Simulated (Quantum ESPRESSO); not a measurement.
A relaxation of the atoms of LaAlO₃ (P1, 10 atoms in the cell) with Quantum ESPRESSO.

Method of the run: revPBE, GBRV 1.5 ultrasoft (PBE) pseudopotentials (plane waves; Quantum ESPRESSO 7.5).

Input:

```fortran
&CONTROL
    calculation = 'relax'
    prefix = 'LaAlO3'
    outdir = './work'
    pseudo_dir = './'
    forc_conv_thr = 1.2e-03
/
&SYSTEM
    ibrav = 0
    nat = 10
    ntyp = 3
    ecutwfc = 40
    ecutrho = 200
    occupations = 'fixed'
    nbnd = 38
    input_dft = 'revpbe'
/
&ELECTRONS
    conv_thr = 7.3e-05
/
&IONS
/
ATOMIC_SPECIES
La   138.9055  la_pbe_v1.uspp.F.UPF
Al    26.9815  al_pbe_v1.uspp.F.UPF
O     15.9990  o_pbe_v1.2.uspp.F.UPF
ATOMIC_POSITIONS {crystal}
La    0.248957000    0.247637000    0.247045000
La    0.747758000    0.747507000    0.751705000
Al   -0.004593000    0.001695000    0.004259000
Al    0.504475000    0.498560000    0.502785000
O     0.782869000    0.249211000    0.721753000
O     0.212361000    0.748071000    0.285813000
O     0.723958000    0.777782000    0.246301000
O     0.276041000    0.223464000    0.753397000
O     0.255959000    0.721204000    0.773155000
O     0.752215000    0.284869000    0.213788000
K_POINTS {automatic}
4 4 4  0 0 0
CELL_PARAMETERS {angstrom}
   2.650559000     1.530301000     4.313949000
  -2.650559000     1.530301000     4.313949000
   0.000000000    -3.060602000     4.313949000
```

Log, with long lists cut:

```
     Self-consistent Calculation

     iteration #  1     ecut=    40.00 Ry     beta= 0.70

     negative rho (up, down):  1.366E-01 0.000E+00

     total energy              =    -412.83583827 Ry
     estimated scf accuracy    <       2.47435485 Ry

     iteration #  2     ecut=    40.00 Ry     beta= 0.70

     negative rho (up, down):  4.043E-02 0.000E+00

     total energy              =    -412.41410627 Ry
     estimated scf accuracy    <       6.54096852 Ry

     iteration #  3     ecut=    40.00 Ry     beta= 0.70

     negative rho (up, down):  6.157E-02 0.000E+00

     total energy              =    -414.04320795 Ry
     estimated scf accuracy    <       0.13770794 Ry

   [... 3 blocks of this kind left out ...]

     iteration #  7     ecut=    40.00 Ry     beta= 0.70
     c_bands:  1 eigenvalues not converged
     c_bands:  1 eigenvalues not converged

     negative rho (up, down):  1.028E-01 0.000E+00

     total energy              =    -414.04767583 Ry
     estimated scf accuracy    <       0.00021129 Ry

     iteration #  8     ecut=    40.00 Ry     beta= 0.70

     negative rho (up, down):  1.021E-01 0.000E+00
     End of self-consistent calculation

     highest occupied, lowest unoccupied level (ev):    12.1431   16.1380

!    total energy              =    -414.04769280 Ry
     estimated scf accuracy    <       0.00001122 Ry

     convergence has been achieved in   8 iterations

     negative rho (up, down):  1.021E-01 0.000E+00

     Forces acting on atoms (cartesian axes, Ry/au):

     atom    1 type  1   force =    -0.00199103   -0.00291086    0.01069928
     atom    2 type  1   force =    -0.00048657    0.00461076    0.00477590
     atom    3 type  2   force =     0.02093434    0.01533511   -0.00469726
     atom    4 type  2   force =    -0.00964150    0.00175399   -0.02344849
     atom    5 type  3   force =    -0.00499636    0.00417847   -0.01170279
     atom    6 type  3   force =     0.00835588    0.00810069    0.00645605
   [... lines left out ...]
     Total force =     0.055294     Total SCF correction =     0.000878
     highest occupied, lowest unoccupied level (ev):    12.1344   16.1377
!    total energy              =    -414.05143094 Ry
     Total force =     0.001956     Total SCF correction =     0.000421
     bfgs converged in   8 scf cycles and   7 bfgs steps
     Final energy             =    -414.0514309439 Ry
   [... lines left out ...]
O                0.2183186159        0.7492248908        0.2817297359
O                0.7202700625        0.7797574729        0.2470846241
O                0.2795882326        0.2204256843        0.7531168018
O                0.2527228082        0.7211992344        0.7787968482
O                0.7480892409        0.2786243887        0.2210513202
End final coordinates

   JOB DONE.
```

The run converged.  The full log also holds: “SCF correction compared to forces is large: reduce conv_thr to get better values”.

Summary of the result:
| Property | Value |
|---|---|
| Free energy E − TS | -5633.4567 eV |
| Top of the valence band (on the code's own zero) | 12.13 eV |
| Gap on the k-point mesh | 4.00 eV |
| Largest force (vector length) | 0.029 eV/Å |
| Relaxation steps | 7 |

The starting cell comes from a database of computed structures (which also holds hypothetical and non-ambient phases and stackings), without a prior relaxation at this level. Its lattice was rescaled by a random factor within 2.5 % of one. For this run, on top of that: atoms moved at random.

Cost on one core of a shared machine: roughly 4 min.
